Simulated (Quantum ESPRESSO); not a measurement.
σyy against uniaxial strain in rock-salt MgSe (space group 225): C12 (Quantum ESPRESSO, PBEsol)

```yaml
crystal:
  lattice:
    - [0.00000, 2.72528, 2.72528]
    - [2.68440, 0.00000, 2.72528]
    - [2.68440, 2.72528, 0.00000]
  atoms:
    - { symbol: Mg, position: [0.00000, 0.00000, 0.00000] }
    - { symbol: Se, position: [0.50000, 0.50000, 0.50000] }
```

Method: PBEsol, GBRV 1.5 ultrasoft (PBESOL) pseudopotentials (plane waves; Quantum ESPRESSO 7.5). Settings: ecutwfc = 52 Ry; ecutrho = 260 Ry; occupations = smearing; smearing = fd; degauss = 0.000734986 Ry; potentials = {Mg: mg_pbesol_v1.4.uspp.F.UPF, Se: se_pbesol_v1.uspp.F.UPF}; K_POINTS = automatic 12 12 12 0 0 0; conv_thr = 1e-10 Ry; mixing_beta = 0.3. The cell above is the first row's. The rows stretch one cube axis (x) by the strain ε and hold the other two. Stress is positive in tension. In all rows fractional positions and the k mesh are held.

```
ε (%)  σyy (GPa)
-----  ---------
-1.5           ?
-1.0      -0.322
-0.5      -0.146
0.0        0.026
0.5        0.191
1.0        0.354
1.5        0.514
2.0        0.674
```

Fit σyy of the 7 rows that show it with a parabola. Least squares gives σyy = 0.0240 + 0.33800·ε - 0.00686·ε². Residuals (row less fit): -0.0011, 0.0007, 0.0020, -0.0003, -0.0011, -0.0016, 0.0014; standard error 0.0017 (degrees of freedom: 4). The slope at ε = 0, 0.33800 GPa per cent, gives C12 ≈ 100 × 0.33800 = 34 GPa, for the static lattice.

Question: Predict the withheld σyy at ε = -1.5 from the fit, and compare with the calculation.

Answer: σyy = 0.0240 + 0.33800 × (-1.5) - 0.00686 × (-1.5)² = -0.4984 GPa. The calculation gives -0.501 GPa, 0.0026 GPa below the prediction (0.2 % of the range of σyy in the table). The row lies outside the fitted rows, so this is an extrapolation. From the scatter of the fitted rows alone, a prediction at this place has a standard error of 0.0032 GPa, so the miss is 0.8 times that.

Carrying the step between the two nearest rows on in a straight line would have given -0.498, off by 0.003; series whose last step already gives the withheld value aren't shown. The reference cell has the volume at which an earlier scan in this program and functional put its minimum by a fit. This is one of several polymorphs. The runs keep the symmetry of the cell, so they don't test it for distortions. The unstrained cell stands at a pressure of -0.03 GPa, and the constants belong to that pressure. By symmetry this strain leaves no force on the atoms; the largest in the rows is 0.000 eV/Å. Cutoffs and mesh are single choices, not tested for convergence of this quantity. Series with a scatter that would blur these digits, or in which a gap closes, are not shown. Strain series were run only where this level's volume lies within 10 % of a first guess from the measured size.
